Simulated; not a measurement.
Start of a relaxation of (Si)4/(GaP)12 zinc blende (110) superlattice on Si:

```xyz
32
Lattice="3.8690 0.0000 0.0000 0.0000 5.4673 0.0000 0.0000 0.0000 31.2409" Properties=species:S:1:pos:R:3 pbc="T T T"
Si     0.0000     0.0000     0.0000
Si     1.9345     1.3668     0.0000
Si     1.9345     2.7337     1.9345
Si     0.0000     4.1005     1.9345
Si     0.0000     0.0000     3.8690
Si     1.9345     1.3668     3.8690
Si     1.9345     2.7337     5.8036
Si     0.0000     4.1005     5.8036
Ga     0.0000     0.0000     7.7501
P      1.9345     1.3668     7.7501
Ga     1.9345     2.7337     9.7087
P      0.0000     4.1005     9.7087
Ga     0.0000     0.0000    11.6672
P      1.9345     1.3668    11.6672
Ga     1.9345     2.7337    13.6258
P      0.0000     4.1005    13.6258
Ga     0.0000     0.0000    15.5844
P      1.9345     1.3668    15.5844
Ga     1.9345     2.7337    17.5430
P      0.0000     4.1005    17.5430
Ga     0.0000     0.0000    19.5015
P      1.9345     1.3668    19.5015
Ga     1.9345     2.7337    21.4601
P      0.0000     4.1005    21.4601
Ga     0.0000     0.0000    23.4187
P      1.9345     1.3668    23.4187
Ga     1.9345     2.7337    25.3772
P      0.0000     4.1005    25.3772
Ga     0.0000     0.0000    27.3358
P      1.9345     1.3668    27.3358
Ga     1.9345     2.7337    29.2944
P      0.0000     4.1005    29.2944
```

These are PBE (plane waves to 420 eV, PAW) values and carry that method's errors. No spin–orbit coupling. Its k-point mesh 6×5×1, Fermi–Dirac width 0.01 eV.

Held fixed: cell quantities a, b, angles; free forces relaxed under 0.02 eV/Å.

Q: What does it relax into, and how much energy is released?

A: The energy falls by 0.158 eV, and the end has space group Pmn2_1, which the start had and the run cannot lower.

```xyz
32
Lattice="3.8690 0.0000 0.0000 0.0000 5.4673 0.0000 0.0000 0.0000 31.1766" Properties=species:S:1:pos:R:3 pbc="T T T"
Si     0.0000    -0.1243    -0.0063
Si     1.9345     1.2327     0.0122
Si     1.9345     2.5661     1.9602
Si     0.0000     3.9290     1.8990
Si     0.0000    -0.1676     3.8314
Si     1.9345     1.1953     3.8926
Si     1.9345     2.6094     5.7980
Si     0.0000     3.9664     5.7794
Ga     0.0000    -0.0190     7.6955
P      1.9345     1.3913     7.7380
Ga     1.9345     2.7970     9.6838
P      0.0000     4.1691     9.7032
Ga     0.0000     0.0536    11.6545
P      1.9345     1.4278    11.6363
Ga     1.9345     2.7879    13.5941
P      0.0000     4.1617    13.6053
Ga     0.0000     0.0539    15.5572
P      1.9345     1.4280    15.5497
Ga     1.9345     2.7876    17.5044
P      0.0000     4.1616    17.5101
Ga     0.0000     0.0540    19.4638
P      1.9345     1.4279    19.4581
Ga     1.9345     2.7876    21.4110
P      0.0000     4.1617    21.4185
Ga     0.0000     0.0542    23.3741
P      1.9345     1.4280    23.3629
Ga     1.9345     2.7873    25.3137
P      0.0000     4.1615    25.3319
Ga     0.0000     0.0633    27.2844
P      1.9345     1.4354    27.2650
Ga     1.9345     2.7147    29.2727
P      0.0000     4.1250    29.2302
```
